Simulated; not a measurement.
Consider this model of molten In9Ga9Zn9O35F. The frame is taken from the liquid, at a set temperature of 2300 K (mean kinetic temperature of the stretch 2211 K), run with the CHGNet potential and a short-range wall. O and F atoms were pushed apart under 1.9 Å during the dynamics, to hinder bonds among them. The volume is set by the preparation, not predicted. It is a model cell: composition and starting density were chosen by hand, and all elements were melted together. Formal charges leave 1 electron over. Levels lie close to the Fermi energy in this frame, and no moments were tried. The stretch lasted under a few ps.

```
Ga9In9Zn9FO35
1.0
    9.26560     0.00000     0.00000
    0.00000     9.26560     0.00000
    0.00000     0.00000     9.26560
In Ga Zn O F
9 9 9 35 1
Direct
  0.44134   0.47325   0.20467
  0.27874   0.78014   0.13295
  0.29587   0.35314   0.57174
  0.69840   0.47218   0.99384
  0.42373   0.68273   0.49424
  0.10062   0.33967   0.14652
  0.94205   0.25175   0.52022
  0.99763   0.90964   0.02646
  0.99634   0.44243   0.85878
  0.02860   0.79026   0.64029
  0.73142   0.15006   0.90270
  0.61999   0.81499   0.86355
  0.61859   0.03591   0.38410
  0.22636   0.01707   0.44459
  0.09591   0.56338   0.32341
  0.64518   0.86374   0.16850
  0.31710   0.66794   0.83605
  0.77858   0.59773   0.69933
  0.80215   0.96185   0.67759
  0.71524   0.21263   0.17390
  0.63332   0.36278   0.51320
  0.34146   0.99906   0.97384
  0.78089   0.65118   0.39026
  0.46998   0.06970   0.65394
  0.98036   0.92171   0.35421
  0.17191   0.06309   0.77405
  0.41525   0.37120   0.87202
  0.80295   0.81277   0.04071
  0.18841   0.14803   0.57709
  0.17193   0.91721   0.28209
  0.00135   0.39103   0.35472
  0.42124   0.56622   0.98655
  0.84051   0.10220   0.04933
  0.63529   0.57906   0.49179
  0.25847   0.54851   0.42926
  0.01239   0.12893   0.33614
  0.00848   0.95962   0.75230
  0.64651   0.00185   0.79983
  0.16351   0.56848   0.14894
  0.89563   0.40079   0.03878
  0.76898   0.77777   0.61414
  0.20525   0.84633   0.54134
  0.67382   0.63020   0.86433
  0.14918   0.07389   0.98620
  0.63674   0.31060   0.82699
  0.81893   0.44083   0.60004
  0.03220   0.62643   0.76503
  0.67557   0.40489   0.21043
  0.73146   0.10602   0.50818
  0.48638   0.25060   0.56770
  0.37057   0.14280   0.82080
  0.51401   0.68350   0.25744
  0.34029   0.30887   0.10409
  0.18249   0.35898   0.81634
  0.44441   0.97795   0.45769
  0.56754   0.05291   0.19675
  0.23053   0.83313   0.91462
  0.30569   0.55298   0.68944
  0.98116   0.70243   0.40923
  0.89875   0.23050   0.75930
  0.72285   0.86503   0.34275
  0.49269   0.86581   0.00640
  0.47108   0.77797   0.74879
```

Calculation: PBE, scalar-relativistic without spin-orbit coupling (plane waves to 420 eV, PAW). Sampling: the zone centre alone; Fermi-Dirac width 0.1 eV; no spin polarisation, though the count of electrons is odd. One k-point is coarse where levels lie close to the Fermi energy, as here: forces can move by some tenths of an eV/Å on a denser mesh.

**Question.** What static pressure (without the ions' kinetic part) does the frame have on this sampling and cutoff?

**Answer.** 10.64 GPa

**Question.** List the forces that the calculation returns.

**Answer.** 
```json
[
 {"atom": "In1", "Fx": "-0.11", "Fy": "0.41", "Fz": "0.06"},
 {"atom": "In2", "Fx": "1.60", "Fy": "-1.65", "Fz": "1.65"},
 {"atom": "In3", "Fx": "-1.97", "Fy": "1.14", "Fz": "1.08"},
 {"atom": "In4", "Fx": "-1.57", "Fy": "-1.44", "Fz": "1.73"},
 {"atom": "In5", "Fx": "0.27", "Fy": "1.46", "Fz": "-0.05"},
 {"atom": "In6", "Fx": "0.75", "Fy": "-3.24", "Fz": "-0.56"},
 {"atom": "In7", "Fx": "-0.31", "Fy": "-1.15", "Fz": "0.91"},
 {"atom": "In8", "Fx": "-0.30", "Fy": "2.05", "Fz": "-1.19"},
 {"atom": "In9", "Fx": "-0.03", "Fy": "-2.13", "Fz": "-2.09"},
 {"atom": "Ga10", "Fx": "1.41", "Fy": "-1.23", "Fz": "-0.43"},
 {"atom": "Ga11", "Fx": "0.72", "Fy": "1.61", "Fz": "-2.98"},
 {"atom": "Ga12", "Fx": "1.81", "Fy": "1.40", "Fz": "2.27"},
 {"atom": "Ga13", "Fx": "-1.88", "Fy": "-1.31", "Fz": "-0.39"},
 {"atom": "Ga14", "Fx": "1.84", "Fy": "-0.69", "Fz": "-1.35"},
 {"atom": "Ga15", "Fx": "-1.94", "Fy": "1.32", "Fz": "3.53"},
 {"atom": "Ga16", "Fx": "-1.01", "Fy": "-1.05", "Fz": "-2.72"},
 {"atom": "Ga17", "Fx": "-0.49", "Fy": "-0.12", "Fz": "1.98"},
 {"atom": "Ga18", "Fx": "0.05", "Fy": "1.01", "Fz": "-1.42"},
 {"atom": "Zn19", "Fx": "1.30", "Fy": "2.31", "Fz": "-1.33"},
 {"atom": "Zn20", "Fx": "0.41", "Fy": "-0.72", "Fz": "0.45"},
 {"atom": "Zn21", "Fx": "1.50", "Fy": "1.21", "Fz": "0.38"},
 {"atom": "Zn22", "Fx": "1.56", "Fy": "3.08", "Fz": "0.20"},
 {"atom": "Zn23", "Fx": "0.92", "Fy": "1.35", "Fz": "-0.56"},
 {"atom": "Zn24", "Fx": "0.32", "Fy": "-0.85", "Fz": "0.76"},
 {"atom": "Zn25", "Fx": "-2.06", "Fy": "-0.23", "Fz": "-0.13"},
 {"atom": "Zn26", "Fx": "0.82", "Fy": "2.39", "Fz": "0.16"},
 {"atom": "Zn27", "Fx": "-1.19", "Fy": "-1.35", "Fz": "0.77"},
 {"atom": "O28", "Fx": "-1.02", "Fy": "-0.79", "Fz": "-0.06"},
 {"atom": "O29", "Fx": "-0.61", "Fy": "2.30", "Fz": "0.35"},
 {"atom": "O30", "Fx": "1.33", "Fy": "-1.19", "Fz": "-3.05"},
 {"atom": "O31", "Fx": "0.64", "Fy": "1.27", "Fz": "-0.95"},
 {"atom": "O32", "Fx": "-0.02", "Fy": "-0.03", "Fz": "-1.11"},
 {"atom": "O33", "Fx": "0.28", "Fy": "0.00", "Fz": "1.15"},
 {"atom": "O34", "Fx": "-3.51", "Fy": "-1.28", "Fz": "1.43"},
 {"atom": "O35", "Fx": "1.72", "Fy": "-2.04", "Fz": "-0.36"},
 {"atom": "O36", "Fx": "-0.34", "Fy": "-1.24", "Fz": "0.66"},
 {"atom": "O37", "Fx": "-2.60", "Fy": "-2.16", "Fz": "-0.38"},
 {"atom": "O38", "Fx": "-0.68", "Fy": "0.02", "Fz": "-0.21"},
 {"atom": "O39", "Fx": "0.56", "Fy": "1.17", "Fz": "-2.50"},
 {"atom": "O40", "Fx": "1.48", "Fy": "-0.28", "Fz": "1.55"},
 {"atom": "O41", "Fx": "1.21", "Fy": "-0.88", "Fz": "0.74"},
 {"atom": "O42", "Fx": "-0.61", "Fy": "-1.72", "Fz": "2.16"},
 {"atom": "O43", "Fx": "0.68", "Fy": "0.44", "Fz": "-2.21"},
 {"atom": "O44", "Fx": "-1.19", "Fy": "0.58", "Fz": "1.77"},
 {"atom": "O45", "Fx": "-0.99", "Fy": "1.11", "Fz": "2.04"},
 {"atom": "O46", "Fx": "0.96", "Fy": "-1.55", "Fz": "-0.50"},
 {"atom": "O47", "Fx": "-1.19", "Fy": "3.02", "Fz": "-1.48"},
 {"atom": "O48", "Fx": "-1.42", "Fy": "0.39", "Fz": "0.55"},
 {"atom": "O49", "Fx": "2.99", "Fy": "2.34", "Fz": "2.75"},
 {"atom": "O50", "Fx": "-0.48", "Fy": "1.28", "Fz": "-1.16"},
 {"atom": "O51", "Fx": "0.39", "Fy": "-0.63", "Fz": "-0.29"},
 {"atom": "O52", "Fx": "-1.77", "Fy": "0.80", "Fz": "-0.24"},
 {"atom": "O53", "Fx": "-1.07", "Fy": "-0.46", "Fz": "0.70"},
 {"atom": "O54", "Fx": "2.40", "Fy": "-1.19", "Fz": "-0.46"},
 {"atom": "O55", "Fx": "-1.42", "Fy": "-0.73", "Fz": "1.32"},
 {"atom": "O56", "Fx": "0.30", "Fy": "1.42", "Fz": "-0.80"},
 {"atom": "O57", "Fx": "-1.15", "Fy": "-2.88", "Fz": "-0.67"},
 {"atom": "O58", "Fx": "1.83", "Fy": "-0.25", "Fz": "-1.71"},
 {"atom": "O59", "Fx": "-0.77", "Fy": "0.96", "Fz": "0.07"},
 {"atom": "O60", "Fx": "0.25", "Fy": "-0.25", "Fz": "-0.17"},
 {"atom": "O61", "Fx": "2.11", "Fy": "-0.69", "Fz": "0.95"},
 {"atom": "O62", "Fx": "0.81", "Fy": "-0.56", "Fz": "2.16"},
 {"atom": "F63", "Fx": "-1.51", "Fy": "0.11", "Fz": "-2.74"}
]
```
(forces in eV/Å)
